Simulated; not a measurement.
# Polycrystal shear modulus of ZrSiO4 (I4₁/amd, No. 141) at several levels of theory

No measured value is used here.

```
level (code)     value (GPa)  cell (Å³/atom)
---------------  -----------  --------------
LDA             107           10.65
PBE            96.9           11.19
PBEsol          101           10.90
r²SCAN          107           10.95
```

Each level is taken at its own relaxed cell. Cutoffs differ between the levels. The program's density-functional and Hartree–Fock values are scalar-relativistic unless marked +SOC, with PAW data made under PBE.

The program is a quantum-chemistry and plane-wave code.
